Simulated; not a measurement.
**Alloy series in Sr**

The reference is Sr in the fcc (Cu type) structure (space group Fm-3m, No. 225; a = 6.100 Å).

The other end (x = 1) is Mg in the fcc (Cu type) structure (space group Fm-3m, No. 225; a model cell, its experimental status unchecked): 22.77 Å³/atom, gap zero; this end may not be an ambient phase.

Mg replaces a fraction x of Sr; each row is one arrangement (x, atoms in the cell, starting space group or random), fully relaxed.

All numbers come from an electronic-structure code, r2SCAN, PAW, cutoff 500 eV, scalar-relativistic without spin-orbit coupling, earlier PAW set.

Notes on the quantities. deviation of the volume from the linear: Vegard-type) interpolation.

```tsv
change	deviation of the volume from the linear	shortest interatomic distance
base	–	4.313 Å
x(Mg) = 0.25, 4 atoms, Pmmm	-2.7 %	3.638 Å
x(Mg) = 0.25, 4 atoms, R-3m	+1.3 %	3.641 Å
x(Mg) = 0.25, 4 atoms, Pm-3m	-5.0 %	4.017 Å
x(Mg) = 0.5, 2 atoms, R-3m	?	?
x(Mg) = 0.667, 3 atoms, I4/mmm	-6.9 %	3.120 Å
x(Mg) = 0.75, 4 atoms, Pm-3m	-3.2 %	3.498 Å
```

Q: Fill in the withheld entries from the trend.

A: 
- x(Mg) = 0.5, 2 atoms, R-3m, deviation of the volume from the linear: +0.9 %
- x(Mg) = 0.5, 2 atoms, R-3m, shortest interatomic distance: 3.670 Å

Each cell is one ordered arrangement of few atoms, which overstates ordering effects compared with a random alloy. Stability against distortions was not tested. Under x(Mg) = 0.25, 4 atoms, Pmmm and x(Mg) = 0.667, 3 atoms, I4/mmm the cell changed shape so far that it is another structure. This is not the structure that Mg has at room temperature and ambient pressure.
